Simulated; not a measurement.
Output of an unnamed-code run (abridged):

```
WARN dft: RAYON_NUM_THREADS=1 ignored (pool sized by the plan → 1); use --threads N
Pseudopotentials: kind: paw
Pseudopotential: K, paw, valence charge 9
Pseudopotential: Ba, paw, valence charge 10
Pseudopotential: Ag, paw, valence charge 19
Pseudopotential: Te, paw, valence charge 16
Crystal: 16 atoms, lattice volume = 823.108 Å³
Basis set: ecut = 420 eV, 16115 PW (Γ)
Bands: 146, of which v1, the nominal top of the filled ones, is band 121 counted from 1 (120 counted from 0)
Symmetry: 8 space group operations
Space group: P4mm (ITA 99), of the structure as read, at distance tolerance 9.4e-5 Å
k-points: 10 of 49
PAW frozen core: K, regenerated for the run's functional, and the local potential with it
PAW frozen core: Ba, regenerated for the run's functional, and the local potential with it
PAW frozen core: Ag, regenerated for the run's functional, and the local potential with it
PAW frozen core: Te, regenerated for the run's functional, and the local potential with it
Initial density: superposition of atomic densities (neutral atoms: chi_scale 0, normalization atom)
Initial wavefunctions: pseudopotential atomic-orbital guess
Eigensolver: davidson
Functional: x = slater, c = lda
SCF iter   1: F=—  HF=-99012.688738 eV  |F-HF|=—  |Δ(HF+E_count)|=         —  Δρ=2.57e-2  dr2=6.70e1  ethr=3.10e-3  ⟨swp⟩=13.5  Hψ=7499  notcnv=0
all-band conjugate gradients solve this SCF's bands
preconditioner: auto → LDOS
SCF iter   2: F=—  HF=-99138.707648 eV  |F-HF|=—  |Δ(HF+E_count)|=    1.26e2  S|Δr|=    0.00e0  Δρ=1.01e-1  dr2=1.18e4  ethr=3.10e-3  ⟨swp⟩=20.0  Hψ=13341  notcnv=0  defer=183  recentre
SCF iter   3: F=—  HF=-99011.734160 eV  |F-HF|=—  |Δ(HF+E_count)|=    1.27e2  S|Δr|=    0.00e0  Δρ=2.30e-2  dr2=5.69e1  ethr=3.10e-3  ⟨swp⟩=11.3  Hψ=8013  notcnv=0  defer=124
SCF iter   4: F=—  HF=-99010.367286 eV  |F-HF|=—  |Δ(HF+E_count)|=    1.37e0  S|Δr|=    0.00e0  Δρ=1.59e-2  dr2=7.48e0  ethr=3.10e-3  ⟨swp⟩=2.7  Hψ=1902  notcnv=0  defer=132
   [... lines left out ...]
SCF iter  16: F=—  HF=-99009.405439 eV  |F-HF|=—  |Δ(HF+E_count)|=   2.56e-4  S|Δr|=    0.00e0  Δρ=6.22e-5  dr2=2.38e-4  ethr=5.95e-6  ⟨swp⟩=1.8  Hψ=1509  notcnv=0  defer=145
SCF iter  17: F=—  HF=-99009.405415 eV  |F-HF|=—  |Δ(HF+E_count)|=   2.38e-5  S|Δr|=    0.00e0  Δρ=2.75e-5  dr2=1.21e-4  ethr=9.84e-8  ⟨swp⟩=2.2  Hψ=1790  notcnv=0  defer=145
SCF iter  18: F=—  HF=-99009.405396 eV  |F-HF|=—  |Δ(HF+E_count)|=   1.93e-5  S|Δr|=    0.00e0  Δρ=1.38e-5  dr2=1.35e-5  ethr=5.02e-8  ⟨swp⟩=1.2  Hψ=1313  notcnv=0  defer=145
SCF iter  19: F=—  HF=-99009.405617 eV  |F-HF|=—  |Δ(HF+E_count)|=   2.20e-4  S|Δr|=    0.00e0  Δρ=5.64e-6  dr2=2.06e-6  ethr=5.56e-9  ⟨swp⟩=2.0  Hψ=1624  notcnv=0  defer=145
SCF iter  20: F=—  HF=-99009.405617 eV  |F-HF|=—  |Δ(HF+E_count)|=   4.66e-8  S|Δr|=    0.00e0  Δρ=2.23e-6  dr2=3.34e-7  ethr=8.52e-10  ⟨swp⟩=2.0  Hψ=1866  notcnv=0  defer=145
SCF iter  21: F=-99009.405617 eV  HF=-99009.405617 eV  |F-HF|=6.61e-8  |Δ(HF+E_count)|=   1.11e-8  S|Δr|=    0.00e0  Δρ=1.26e-6  dr2=8.37e-8  ethr=4.13e-11  ⟨swp⟩=20.7  Hψ=11611  notcnv=0
SCF 1 converged in 21 iterations: F = -99009.405617 eV  dr2 = 8.37e-8
SCF converged after 21 iterations
Stability not checked (fill_not_monotonic)
Free energy (F): -99009.405617 eV
Harris-Foulkes:  -99009.405617 eV  (|F-HF|=6.61e-8)
Internal energy: -99009.350426 eV  (E = F + TS)
E sigma→0 (E₀):  -99009.387220 eV
Entropy (-TS):   -0.055190 eV (-3.449 meV/atom)
Fermi energy:    3.040822 eV
Step filling:    the computed levels leave a gap of 0.0134 eV = 0.0 smearing widths
--- Per-component energies (eV) ---
  E_band       = -5156.866742
  E_kinetic    = 4073.452038
  E_local      = -239281.896351  (includes V_loc(G=0)·N_el)
  E_nonlocal   = 952.307522
  E_hartree    = 118323.373081
  E_xc         = -2255.364977
  E_vxc        = -2193.812509  (∫ρ·V_xc dr)
  E_paw        = -62990.180132  (= ΣΔE_a)
  E_vpaw       = -5353.731448  (= ΣTr[D̂ρ^β])
  E_aug_tail   = 0.002012  (compensation charges beyond the density's cutoff)
  E_ewald      = 82159.547971
  E_core_change = 9.408409  (= ΣΔE_core)
  E_smearing   = -0.055190  (= −TS)
  E_closure    = -0.000000  (closes the sum)
  Σ components = -99009.405617   (vs F -99009.405617, Δ=0.00e0)
--- Forces (eV/Å), atoms counted from 1 ---
  atom   1  K      0.00000000     0.00000000    -0.09335290
  atom   2  K      0.00000000     0.00000000    -0.07901145
  atom   3  Ba    -0.00000000     0.00000000    -0.14755137
  atom   4  Ba    -0.00000000     0.00000000     0.07746405
  atom   5  Ag     0.00000000     0.00000000    -0.60300043
  atom   6  Ag     0.00000000     0.00000000    -0.60300043
  atom   7  Ag    -0.00000000     0.00000000    -0.00821425
  atom   8  Ag    -0.00000000     0.00000000    -0.00821425
  atom   9  Te     0.00000000     0.00000000     0.23307149
   [... lines left out ...]
--- Stress (GPa, compression-positive) ---
       -3.276833       0.000000      -0.000000
        0.000000      -3.276833       0.000000
       -0.000000       0.000000      -2.350517
  P = ⅓ Tr σ = -2.9681 GPa (-29.681 kbar)
  The stress holds the Pulay correction. Without it, at fixed plane waves, as pw.x and ABINIT print it: P = -2.9878 GPa
--- Band table (eV; the first three rows and the last of 10) ---
  k-point 0: bands = ["-88.2646", "-88.2628", "-87.9373", "-87.9354", "-51.8278", "-51.8278", "-51.8078", "-51.8078", "-51.8061", "-51.8030", "-51.4974", "-51.4941", "-51.4937", "-51.4937", "-51.4646", "-51.4646", "-33.7047", "-33.6833", "-33.6561", [...]
  k-point 1: bands = ["-88.2645", "-88.2629", "-87.9372", "-87.9355", "-51.8269", "-51.8269", "-51.8087", "-51.8087", "-51.8060", "-51.8031", "-51.4972", "-51.4943", "-51.4932", "-51.4931", "-51.4653", "-51.4652", "-33.7009", "-33.6819", "-33.6574", [...]
  k-point 2: bands = ["-88.2643", "-88.2631", "-87.9369", "-87.9357", "-51.8247", "-51.8246", "-51.8111", "-51.8110", "-51.8055", "-51.8036", "-51.4968", "-51.4947", "-51.4918", "-51.4917", "-51.4668", "-51.4667", "-33.6902", "-33.6779", "-33.6610", [...]
  k-point 9: bands = ["-88.2637", "-88.2636", "-87.9364", "-87.9363", "-51.8319", "-51.8247", "-51.8109", "-51.8046", "-51.8045", "-51.8041", "-51.5010", "-51.4958", "-51.4957", "-51.4796", "-51.4788", "-51.4577", "-33.6708", "-33.6689", "-33.6686", [...]
```

The structure:

```xyz
16
Lattice="4.5914 0.0000 0.0000 0.0000 4.5914 0.0000 0.0000 0.0000 39.0456" Properties=species:S:1:pos:R:3 pbc="T T T"
K      2.2957     2.2957     9.5476
K      0.0000     0.0000    21.9247
Ba     0.0000     0.0000    27.7055
Ba     2.2957     2.2957    15.3285
Ag     2.2957     0.0000    31.0456
Ag     0.0000     2.2957    31.0456
Ag     0.0000     2.2957    18.6685
Ag     2.2957     0.0000    18.6685
Te     0.0000     2.2957    24.8823
Te     2.2957     0.0000    24.8823
Te     0.0000     0.0000     8.0000
Te     2.2957     2.2957    29.1051
Te     2.2957     0.0000    12.5053
Te     0.0000     2.2957    12.5053
Te     2.2957     2.2957    20.3770
Te     0.0000     0.0000    16.7280
```

Reconstruct the input of this run.

Other spellings and defaults could give the same log, and not every line can be read from it. The input that was run (DFT, LDA (PW92), plane waves, PAW files made with PBE):

Unnamed-code input:
```yaml
crystal:
  lattice:
    - [4.591370, 0.000000, 0.000000]
    - [0.000000, 4.591370, 0.000000]
    - [0.000000, 0.000000, 39.045600]
  atoms:
    - { symbol: K, position: [0.500000, 0.500000, 0.244524] }
    - { symbol: K, position: [0.000000, 0.000000, 0.561515] }
    - { symbol: Ba, position: [0.000000, 0.000000, 0.709568] }
    - { symbol: Ba, position: [0.500000, 0.500000, 0.392579] }
    - { symbol: Ag, position: [0.500000, 0.000000, 0.795111] }
    - { symbol: Ag, position: [0.000000, 0.500000, 0.795111] }
    - { symbol: Ag, position: [0.000000, 0.500000, 0.478120] }
    - { symbol: Ag, position: [0.500000, 0.000000, 0.478120] }
    - { symbol: Te, position: [0.000000, 0.500000, 0.637263] }
    - { symbol: Te, position: [0.500000, 0.000000, 0.637263] }
    - { symbol: Te, position: [0.000000, 0.000000, 0.204889] }
    - { symbol: Te, position: [0.500000, 0.500000, 0.745413] }
    - { symbol: Te, position: [0.500000, 0.000000, 0.320274] }
    - { symbol: Te, position: [0.000000, 0.500000, 0.320274] }
    - { symbol: Te, position: [0.500000, 0.500000, 0.521877] }
    - { symbol: Te, position: [0.000000, 0.000000, 0.428422] }
basis:
  ecutwfc: 420.0
kpoints:
  mp_grid: { grid: [7, 7, 1] }
hamiltonian:
  xc: lda
  pseudopotentials: { paw: { folder: ./paw }, kind: paw }
scf:
  occupations: { method: cold, width: 0.272 }
output:
  forces: true
  eigenvalues: true
  stress: true
```

The starting cell comes from a database of computed structures (which also holds hypothetical and non-ambient phases and stackings), without a prior relaxation at this level. The slab is cut from that crystal, and its faces are unrelaxed. Spin-orbit coupling is off. Spin polarisation is off, though cut faces can carry moments; the slab shows no gap. The two faces of this cut differ, and no dipole correction was used.

The unnamed code is an electronic-structure program.
